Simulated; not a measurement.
Starting structure for S on the 1x1 (0001) surface of hexagonal WC (cut with top plane W), one in a 2x1 cell, started at the site 'over C at depth 1.4 Å'.

Host crystal: hexagonal WC, a metal or without a clear band gap (PBE).

```xyz
15
Lattice="5.8441 0.0000 0.0000 -1.4610 2.5306 0.0000 0.0000 0.0000 28.0000" Properties=species:S:1:pos:R:3 pbc="T T T"
W      0.0000     0.0000     9.7753
W      2.9221     0.0000     9.7753
C      1.4610     0.8435    11.1335
C      4.3831     0.8435    11.1335
W      0.0000     0.0000    12.5749
W      2.9221     0.0000    12.5749
C      1.4610     0.8435    14.0000
C      4.3831     0.8435    14.0000
W      0.0000     0.0000    15.4251
W      2.9221     0.0000    15.4251
C      1.4610     0.8435    16.8665
C      4.3831     0.8435    16.8665
W      0.0000     0.0000    18.2247
W      2.9221     0.0000    18.2247
S      1.4610     0.8435    20.3847
```

Method: PBE (plane waves to 420 eV, PAW).

Slab: 15 atoms, 8.4 Å thick at the start under the adsorbate (thin: gaps and levels are the slab's own); k 6x12x1, smearing 0.1 eV, dipole-corrected; 6 atoms held, the rest relaxed; symmetry of the start imposed; no spin, no spin-orbit, no U, no dispersion correction. Held atoms (counted from 1): 1, 2, 3, 4, 5, 6.

Question: Which atoms move most when this structure relaxes, how far, and what energy is gained?

Answer: the energy falls by 1.22 eV. At the end it is bonded to 3 W. In PBE it is, or lies within 0.03 eV of, the lowest of the starts that converged. Moves over a fifth of the largest (Å, atoms counted from 1):

```csv
atom,Δx,Δy,Δz
S15,0.00,0.00,-0.45
```

Path of the relaxation:

```
step  E − E_final (eV)  largest force component (eV/Å)
----  ----------------  ------------------------------
1                1.221                           3.815
2                0.330                           2.665
3                0.040                           0.948
4                0.009                           0.286
5                0.000                           0.038
7                0.000                           0.039
9                0.000                           0.005
```
